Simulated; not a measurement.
A structure of PtTe2 on PtTe2 (PtTe2 octahedral (1T); facing atoms over hollows or bridges) off equilibrium:

```
CELL_PARAMETERS angstrom
      3.97348     0.00000     0.00000
     -1.98674     3.44113     0.00000
      0.00000     0.00000    26.86000
ATOMIC_POSITIONS crystal
  Te 0.66667 0.33333 0.33507
  Pt 0.00000 0.00000 0.38682
  Te 0.33333 0.66667 0.43857
  Te 0.16667 0.50000 0.56143
  Pt 0.50000 0.16667 0.61318
  Te 0.83333 0.83333 0.66493
```

Level of theory: PBE+D3(BJ) (plane waves to 420 eV, PAW). Scalar-relativistic, without spin–orbit coupling. Its k-point mesh 12×12×1, Fermi–Dirac width 0.05 eV. A dipole correction is on.

What forces act on the atoms (eV/Å, in the order given)?


| atom | Fx | Fy | Fz |
|---|---|---|---|
| Te1 | 0.039 | 0.074 | -0.243 |
| Pt2 | -0.033 | -0.054 | 0.114 |
| Te3 | 0.060 | 0.095 | 0.014 |
| Te4 | -0.060 | -0.095 | -0.014 |
| Pt5 | 0.033 | 0.054 | -0.114 |
| Te6 | -0.039 | -0.074 | 0.243 |
